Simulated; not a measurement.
Structure of amorphous zirconia (Zr30O60) (periodic cell):

```xyz
90
Lattice="10.5320 -0.0866 0.1423 -0.0866 10.4392 0.0914 0.1423 0.0914 10.2815" Properties=species:S:1:pos:R:3 pbc="T T T"
Zr     4.1861     1.3005     0.5494
Zr     4.2953     0.8644     4.4617
Zr     9.3027     7.8229     0.8256
Zr     1.7997     9.3487    10.1237
Zr     2.6060     6.1920     0.8766
Zr     2.4243     8.3925     6.4244
Zr     4.3425     0.7210     7.5971
Zr     3.9334     8.7502     2.4530
Zr     9.6916     1.0443     0.6912
Zr     6.0933     4.7738     9.8558
Zr     1.7054     3.5331     2.5702
Zr    10.4183     6.7843     7.9702
Zr     9.2436     4.5389     0.9375
Zr     9.1186     3.0971     8.1375
Zr     4.0342     5.6507     4.0163
Zr     9.1856     2.3767     3.8303
Zr     1.1201     0.5932     3.9386
Zr     7.3316     6.2448     3.2947
Zr     5.7079     8.4673     9.7063
Zr    10.1610     5.3122     4.9539
Zr     6.4696     2.8877     2.4199
Zr     0.7651     0.4849     7.4742
Zr     8.3242     9.6603     8.2252
Zr     9.4956     8.6699     5.3920
Zr     3.8524     5.6764     7.6265
Zr     1.8458     3.1456     9.4704
Zr     7.0590     9.8267     2.9657
Zr     5.7452     8.2004     5.9764
Zr     2.0236     3.2744     6.0205
Zr     6.2650     3.9653     5.9051
O     10.5714     8.9524     8.7432
O      3.9785     4.4276     5.8714
O      0.5956     2.5509     7.5242
O      8.9806     6.8205     4.4911
O      7.4296     8.8956     5.0147
O      9.6888    10.1703     3.9639
O      7.8584     8.0756     2.3953
O      0.3540     1.7379     2.3347
O      1.6973     4.7528     4.5619
O      2.5943     1.3392     6.3770
O      8.0483     4.1599     9.4929
O      7.1290     4.8184     1.7293
O      4.1517     9.6901     6.1704
O      5.6089     9.2719     1.4184
O      2.8465    10.1874     1.2440
O      5.5916     4.0466     3.8537
O      8.8244     7.8346     7.2176
O      3.6339     2.1456     8.8870
O      0.9984     9.7186     5.7451
O      9.0114     1.0791     8.9615
O      0.2758     2.2728     4.9800
O      1.1661     4.6559     0.7155
O      2.5166     9.7677     8.1311
O      9.3090     6.1966     2.0339
O      5.3717     6.9032     3.0939
O      6.3068     6.1271     5.4026
O      5.2301     9.5079     3.9902
O      3.8919     5.2435     9.6970
O      9.9413     4.9055     6.9891
O      5.7219     4.6737     7.8207
O     10.3840     9.5623     1.1220
O      3.5786     7.9594     0.2634
O      1.0005     7.4469     0.4825
O      2.5917     2.4945     0.9687
O      2.7391     9.9481     3.8159
O      2.6870     2.2122     3.9393
O      5.0883     0.1119     9.3758
O      7.3284     1.5004     3.7983
O      5.6003     2.8731     0.5534
O      1.1831     0.9772     9.5365
O      2.0249     7.0264     7.8756
O      4.8876     7.4763     7.8599
O      0.5402     7.2422     5.7151
O      4.9732     1.3723     2.5597
O     10.3095     4.1118     3.1338
O     10.3131     3.0713    10.0626
O      2.7955     7.1095     2.7771
O      9.4819     0.0057     6.6160
O      9.6231     6.2524     9.7294
O      7.7045     2.8976     6.8358
O      7.9924     0.3108     1.3501
O      3.3412     4.7320     2.3040
O      6.1993     6.6473    10.2768
O      8.5434     2.7166     1.8335
O      8.2504     4.1776     4.5528
O      6.4305     9.4300     7.6345
O      2.2237     4.3537     7.7933
O      3.7309     7.1114     5.5444
O      7.8813     8.6511     9.9127
O      5.2085     1.8636     6.0430
```

Calculation: PBE, scalar-relativistic without spin-orbit coupling (plane waves to 420 eV, PAW).

Preparation: random packing, a CHGNet melt and quench, and a DFT relaxation. O atoms were pushed apart under 1.9 Å during the dynamics, to hinder bonds among them. The hot cell started wider than the set density and was brought back towards it in steps. It is the lowest in DFT energy of 4 quenches. It is a model cell: composition and starting density were chosen by hand, and all elements were melted together. No dispersion term was used. A short ab initio anneal came between quench and relaxation. Its density started from a set value of 5.26 and ended at 5.43 g/cm³. The simulated quench (nominally 240 K/ps over its main leg) is rapid and tends to freeze in more defects than a deposited or slowly cooled glass has. Values belong to this one cell and scatter from quench to quench. Volume and shape were free in the relaxation.

Bonds are counted up to Zr-Zr 3.41 Å, Zr-O 2.62 Å, O-O 1.58 Å. Two cations that share two anions don't count as bonded, nor two that share one unless they lie closer than Zr-Zr 3.32 Å.

Question: Give the coordination numbers, mean bond lengths and angles.

Answer: 
- Mean coordination of Zr by anions = 6.57 (14 with 6, 15 with 7, 1 with 8)
- Mean coordination of O = 3.28 (4 with 2, 35 with 3, 21 with 4)
- Mean Zr-O bond = 2.175 Å (spread 0.126 Å, 197 counted)
- Bond angle at Zr = mean 101.7°, spread 29.1°
- Bond angle at O = mean 112.4°, spread 15.6°

Question: List the pairs of like atoms that count as bonded by the rules above.

Answer: There are none by these rules.

Question: What Bader charges do the atoms carry, from a run on the zone centre alone?

Answer: Means (range): Zr +2.57 e (+2.51 to +2.61), O -1.28 e (-1.35 to -1.19).
```tsv
atom	charge (e)
Zr1	+2.59
Zr2	+2.55
Zr3	+2.57
Zr4	+2.56
Zr5	+2.56
Zr6	+2.55
Zr7	+2.56
Zr8	+2.55
Zr9	+2.58
Zr10	+2.57
Zr11	+2.57
Zr12	+2.55
Zr13	+2.60
Zr14	+2.57
Zr15	+2.58
Zr16	+2.51
Zr17	+2.54
Zr18	+2.58
Zr19	+2.61
Zr20	+2.53
Zr21	+2.54
Zr22	+2.53
Zr23	+2.53
Zr24	+2.57
Zr25	+2.57
Zr26	+2.58
Zr27	+2.58
Zr28	+2.59
Zr29	+2.56
Zr30	+2.61
O31	-1.35
O32	-1.31
O33	-1.29
O34	-1.23
O35	-1.27
O36	-1.27
O37	-1.24
O38	-1.31
O39	-1.32
O40	-1.30
O41	-1.27
O42	-1.30
O43	-1.30
O44	-1.25
O45	-1.28
O46	-1.30
O47	-1.26
O48	-1.28
O49	-1.31
O50	-1.32
O51	-1.30
O52	-1.31
O53	-1.30
O54	-1.22
O55	-1.26
O56	-1.30
O57	-1.29
O58	-1.31
O59	-1.31
O60	-1.27
O61	-1.27
O62	-1.32
O63	-1.26
O64	-1.25
O65	-1.27
O66	-1.32
O67	-1.29
O68	-1.29
O69	-1.29
O70	-1.31
O71	-1.28
O72	-1.30
O73	-1.32
O74	-1.31
O75	-1.28
O76	-1.32
O77	-1.26
O78	-1.26
O79	-1.27
O80	-1.21
O81	-1.21
O82	-1.26
O83	-1.19
O84	-1.29
O85	-1.30
O86	-1.28
O87	-1.27
O88	-1.31
O89	-1.27
O90	-1.28
```
